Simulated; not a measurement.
Band offset of SrTiO3/SrZrO3 (001) on SrZrO3 by the potential line-up, from a (001) superlattice of 4 unit cells of SrTiO3 and 4 of SrZrO3 (both in the cubic perovskite type), in-plane lattice that of SrZrO3; the last ZrO2 plane is replaced by TiO2, which leaves 5 TiO2 and 3 ZrO2 planes; both interfaces are alike, as they are without this swap; the cell holds Sr8O24Ti5Zr3 (SrZrO3 held in this type, which need not be the stable form; untilted and non-polar, as the cell's symmetry holds it, where a distortion can lie lower). The bulk edges of SrTiO3 are those of a tetragonal cell stretched to the same in-plane lattice (a = 4.172 Å, c relaxed to 3.817 Å), not of unstrained SrTiO3. Offsets are the edge of SrZrO3 less that of SrTiO3.

Methods: PBE (plane waves to 420 eV, PAW); HSE06 (plane waves to 420 eV, PAW). Geometries and values that name no level are of the first. Spin–orbit coupling is left out; the runs are not spin-polarised; PBE gaps are too small against experiment. Its k-point mesh 6×6×1, Fermi–Dirac width 0.01 eV. HSE06 ran on meshes of its own (5×5×5); its edges and gaps are taken over the mesh and over extra points off it, mostly where PBE has its edges.

```
quantity (eV)                                        SrTiO3  SrZrO3
---------------------------------------------------  ------  ------
valence edge over the bulk's mean potential (HSE06)   4.011   4.367
conduction edge over the same (HSE06)                 7.037   9.185
```

In the superlattice the mean electrostatic potential energy in SrZrO3 lies -0.445 eV against that in SrTiO3 (PBE).

**Question.** Work out the offsets and the type of alignment.

**Answer.** Valence: 4.367 − (4.011) + (-0.445) = -0.09 eV. Conduction: 9.185 − (7.037) + (-0.445) = +1.70 eV. By these values the junction is type I (straddling), but the valence edges nearly line up, so a small change in the line-up could make it type II.
